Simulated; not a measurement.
Start of a relaxation of Ga(As,Sb) alloy cell Ga8As5Sb3 (zinc blende start), prepared with a machine-learned potential:

```yaml
crystal:
  lattice:
    - [-5.92581, 5.92591, 5.92472]
    - [5.92581, -5.92607, 5.92488]
    - [5.92581, 5.92607, -5.92488]
  atoms:
    - { symbol: Ga, position: [0.98714, 0.23767, 0.73909] }
    - { symbol: Ga, position: [0.00000, 0.50032, 0.50032] }
    - { symbol: Ga, position: [0.01286, 0.75195, 0.25054] }
    - { symbol: Ga, position: [0.25061, 0.99925, 0.75027] }
    - { symbol: Ga, position: [0.00000, 0.98853, 0.98853] }
    - { symbol: Ga, position: [0.24941, 0.24873, 0.51061] }
    - { symbol: Ga, position: [0.23686, 0.49866, 0.24878] }
    - { symbol: Ga, position: [0.48708, 0.73805, 0.75187] }
    - { symbol: Ga, position: [0.23809, 0.74889, 0.98647] }
    - { symbol: Ga, position: [0.50000, 0.01344, 0.51344] }
    - { symbol: Ga, position: [0.51292, 0.26480, 0.25097] }
    - { symbol: Ga, position: [0.74939, 0.49966, 0.74864] }
    - { symbol: Ga, position: [0.50000, 0.48932, 0.98932] }
    - { symbol: Ga, position: [0.76191, 0.74839, 0.51080] }
    - { symbol: Ga, position: [0.76314, 0.01192, 0.26180] }
    - { symbol: Ga, position: [0.75059, 0.26120, 0.99932] }
    - { symbol: Sb, position: [0.24396, 0.49481, 0.99172] }
    - { symbol: As, position: [0.24136, 0.74924, 0.74175] }
    - { symbol: As, position: [0.24679, 0.00040, 0.50506] }
    - { symbol: As, position: [0.49774, 0.24369, 0.99240] }
    - { symbol: Sb, position: [0.25000, 0.24712, 0.25269] }
    - { symbol: As, position: [0.50226, 0.49466, 0.74595] }
    - { symbol: Sb, position: [0.50200, 0.75265, 0.50467] }
    - { symbol: Sb, position: [0.75000, 0.00269, 0.99713] }
    - { symbol: Sb, position: [0.49800, 0.00267, 0.25065] }
    - { symbol: As, position: [0.75322, 0.25828, 0.75362] }
    - { symbol: As, position: [0.75864, 0.50039, 0.50788] }
    - { symbol: As, position: [0.99290, 0.74232, 0.99536] }
    - { symbol: Sb, position: [0.75604, 0.74776, 0.25085] }
    - { symbol: As, position: [0.00710, 0.00246, 0.74942] }
    - { symbol: As, position: [0.00564, 0.25904, 0.50668] }
    - { symbol: As, position: [0.99436, 0.50105, 0.25340] }
```

Level of theory: PBE (plane waves to 420 eV, PAW). Scalar-relativistic, without spin–orbit coupling. Its k-point mesh 3×3×3, Fermi–Dirac width 0.01 eV.

Held fixed: nothing of the cell; free forces relaxed under 0.03 eV/Å.

**Question.** What does it relax into, and how much energy is released?

**Answer.** The energy falls by 0.093 eV, and the end has space group C2, which the start had and the run cannot lower.

```yaml
crystal:
  lattice:
    - [-5.92456, 5.92264, 5.92052]
    - [5.92456, -5.92104, 5.91893]
    - [5.92456, 5.92104, -5.91893]
  atoms:
    - { symbol: Ga, position: [0.98473, 0.23564, 0.73797] }
    - { symbol: Ga, position: [0.00000, 0.50071, 0.50071] }
    - { symbol: Ga, position: [0.01527, 0.75324, 0.25091] }
    - { symbol: Ga, position: [0.25073, 0.99861, 0.74921] }
    - { symbol: Ga, position: [0.00000, 0.98675, 0.98675] }
    - { symbol: Ga, position: [0.24902, 0.24769, 0.51122] }
    - { symbol: Ga, position: [0.23498, 0.49905, 0.24855] }
    - { symbol: Ga, position: [0.48517, 0.73581, 0.75315] }
    - { symbol: Ga, position: [0.23763, 0.74935, 0.98540] }
    - { symbol: Ga, position: [0.50000, 0.01536, 0.51536] }
    - { symbol: Ga, position: [0.51483, 0.26798, 0.25063] }
    - { symbol: Ga, position: [0.74927, 0.49848, 0.74788] }
    - { symbol: Ga, position: [0.50000, 0.48850, 0.98850] }
    - { symbol: Ga, position: [0.76237, 0.74776, 0.51172] }
    - { symbol: Ga, position: [0.76502, 0.01357, 0.26407] }
    - { symbol: Ga, position: [0.75098, 0.26220, 0.99868] }
    - { symbol: Sb, position: [0.24351, 0.49497, 0.99198] }
    - { symbol: As, position: [0.24290, 0.74800, 0.74446] }
    - { symbol: As, position: [0.24995, 0.00166, 0.50527] }
    - { symbol: As, position: [0.50073, 0.24842, 0.99443] }
    - { symbol: Sb, position: [0.24994, 0.24808, 0.25113] }
    - { symbol: As, position: [0.49927, 0.49370, 0.74770] }
    - { symbol: Sb, position: [0.50012, 0.75192, 0.50597] }
    - { symbol: Sb, position: [0.75006, 0.00119, 0.99814] }
    - { symbol: Sb, position: [0.49988, 0.00585, 0.25180] }
    - { symbol: As, position: [0.75005, 0.25532, 0.75171] }
    - { symbol: As, position: [0.75710, 0.50157, 0.50510] }
    - { symbol: As, position: [0.99667, 0.74431, 0.99413] }
    - { symbol: Sb, position: [0.75649, 0.74847, 0.25146] }
    - { symbol: As, position: [0.00333, 0.99746, 0.74765] }
    - { symbol: As, position: [0.00446, 0.25591, 0.50692] }
    - { symbol: As, position: [0.99554, 0.50246, 0.25145] }
```
